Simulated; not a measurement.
Several settings converged on a (111) slab of Be2C (cut from a parent of space group no. 225; 12 atoms in the cell)

```xyz
12
Lattice="3.0596 0.0000 0.0000 1.5298 2.6497 0.0000 0.0000 0.0000 22.7436" Properties=species:S:1:pos:R:3 pbc="T T T"
Be     0.0000     0.0000     7.0000
Be     3.0596     1.7665     8.2491
Be     1.5298     0.8832     9.4982
Be     0.0000     0.0000    10.7473
Be     3.0596     1.7665    11.9964
Be     1.5298     0.8832    13.2454
Be     0.0000     0.0000    14.4945
Be     3.0596     1.7665    15.7436
C      1.5298     0.8832     7.6245
C      3.0596     1.7665    10.1227
C      0.0000     0.0000    12.6209
C      1.5298     0.8832    15.1191
```

Base method: PBEsol, default PAW files made with PBE (plane waves).

Base settings: basis.ecutwfc = 420 eV; kpoints.mp_grid.grid = 8 8 1; hamiltonian.xc = pbesol; hamiltonian.pseudopotentials = {kind: paw} (the program's default PAW files); scf.occupations.method = fermi_dirac; scf.occupations.width = 0.02 eV.

The count of work is k-points × plane waves × bands × iterations; it is no time. 

**The vacuum**

The mesh stays at the base's, so the ladder's end is converged at best in this setting alone.

Only quantities that move along the ladder and can be compared are tabulated.

```tsv
vacuum between outermost atoms (Å)	free energy less the last step's (meV/atom)	largest difference of a force vector from the last step's (eV/Å)	gap on the mesh (eV)	count of work / last
3.0	0.72	0.082	0.825	0.31
4.0	2.43	0.067	0.519	0.38
5.0	1.95	0.056	0.613	0.41
6.0	0.94	0.030	0.758	0.44
7.0	0.40	0.014	0.868	0.47
8.0	0.16	0.006	0.959	0.49
10.0	0.02	0.001	1.069	0.63
12.0	0.00	0.000	1.107	0.69
14.0	0.00	0.000	1.118	0.76
17.0	0.00	0.000	1.121	0.85
20.0	0.00	0.000	1.122	0.95
25.0	0.00	0.000	1.122	0.87
30.0	0.00	0.000	1.122	1.0
```

Smallest vacuum between outermost atoms (Å) that holds the gap on the mesh within 0.01 eV of the last step, with all finer ones: 14.0; the step before is off by 0.015 eV.

Smallest vacuum between outermost atoms (Å) that holds the forces within 0.01 eV/Å of the last step, with all finer ones: 8.0; the step before is off by 0.014 eV/Å.

Smallest vacuum between outermost atoms (Å) that holds the free energy within 0.5 meV/atom of the last step, with all finer ones: 7.0; the step before is off by 0.94 meV/atom.

**The plane-wave cutoff**

The mesh stays at the base's, so the ladder's end is converged at best in this setting alone.

Only quantities that move along the ladder and can be compared are tabulated.

| basis.ecutwfc | free energy less the last step's (meV/atom) | largest difference of a force vector from the last step's (eV/Å) | gap on the mesh (eV) | count of work / last |
|---|---|---|---|---|
| 210 eV | 392.04 | 0.030 | 1.039 | 0.14 |
| 250 eV | 173.51 | 0.044 | 1.069 | 0.16 |
| 295 eV | 60.76 | 0.012 | 1.125 | 0.21 |
| 355 eV | 10.48 | 0.004 | 1.119 | 0.28 |
| 420 eV | 1.27 | 0.001 | 1.118 | 0.35 |
| 505 eV | 0.33 | 0.000 | 1.118 | 0.47 |
| 630 eV | 0.14 | 0.000 | 1.118 | 0.65 |
| 840 eV | 0.00 | 0.000 | 1.118 | 1.0 |

Coarsest basis.ecutwfc that holds the forces within 0.01 eV/Å of the last step, with all finer ones: 355 eV, at 0.28 of the last step's count of work; the step before is off by 0.012 eV/Å.

Coarsest basis.ecutwfc that holds the free energy within 5 meV/atom of the last step, with all finer ones: 420 eV, at 0.35 of the last step's count of work; the step before is off by 10 meV/atom.

Coarsest basis.ecutwfc that holds the gap on the mesh within 0.01 eV of the last step, with all finer ones: 295 eV, at 0.21 of the last step's count of work; the step before is off by 0.049 eV.

**The depth of the relaxed slab**

On a (111) slab of Be2C (cut from a parent of space group no. 225; 3 atoms in the cell), and deeper slabs.

In this ladder: relax = atoms; relax.f_tol = 0.02 eV/Å.

Surface energy = (E_slab − N e_bulk)/2A, with e_bulk from the bulk crystal on its finest mesh (511 k-points); errors per atom of slab and bulk, whose meshes differ, grow with N.

The mesh stays at the base's, so the ladder's end is converged at best in this setting alone.

Only quantities that move along the ladder and can be compared are tabulated.

| atoms | surface energy (J/m²) | gap on the mesh (eV) | relaxation steps |
|---|---|---|---|
| 3 | 1.590 | 2.066 | 5 |
| 6 | 1.676 | 1.923 | 5 |
| 9 | 1.661 | 1.732 | 5 |
| 15 | 1.653 | 1.489 | 5 |

Smallest size that holds the surface energy within 0.05 J/m² of the last step, with all finer ones: 6; the step before is off by 0.062 J/m².

Smallest size that holds the gap on the mesh within 0.1 eV: not settled: the last two steps still differ by 0.24 eV, over half the tolerance, so the ladder does not show it.

On the base run: the starting cell has typed, rounded lattice constants, without a prior relaxation at this level. The slab is cut from that crystal, and its faces are unrelaxed. Its lattice was rescaled by up to half a per cent. Spin polarisation is off, though cut faces can carry moments; a gap of a slab can lie between surface states. In the base run, forces exceed 1 eV/Å.

Left out of this page: 1 run of the series outside the window shown, repeating another row's setting, or not comparable.

Keys are those of the program.
